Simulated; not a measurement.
**What uniaxial strain ε_zz = +2.50 % does to SnTe**

Consider SnTe in the rock salt structure (space group Fm-3m, No. 225; a = 6.3697 Å). Axes: x, y, z lie along the cube axes.

One thing is altered: uniaxial strain ε_zz = +2.50 %, all other strain components held at zero; the atoms relax in the strained cell.

The values are results of r2SCAN/PAW, spin-orbit coupling left out, not measurements. Γ-centred 13×13×13 mesh, Fermi–Dirac width 0.05 eV.

- Volume per atom = 33.11 Å³ (base 32.30 Å³)
- Space group = I4/mmm (No. 139) (base Fm-3m (No. 225))
- Shortest interatomic distance = 3.185 Å (base 3.185 Å)
- Energy relative to the base (free energy F) = +7.2 meV/atom
- Pressure (mean of the normal stresses, compression positive) = -0.95 GPa (base 0.00 GPa)
- Band gap = 0.15 eV (base 0.13 eV)
- Gap character = direct at N
- Stress (xx, yy, zz, yz, xz, xy; compression positive) = (-0.09, -0.09, -2.69, 0.00, 0.00, 0.00) GPa

Cost of the whole job for the changed cell (relaxation, final SCF and bands): very roughly 50 core-seconds.

With Te present, leaving out spin-orbit coupling can change the band edges. No phonon test of stability was made. The zero or small gap of SnTe can change with the level of theory. k-point labels follow each cell's own Brillouin zone.
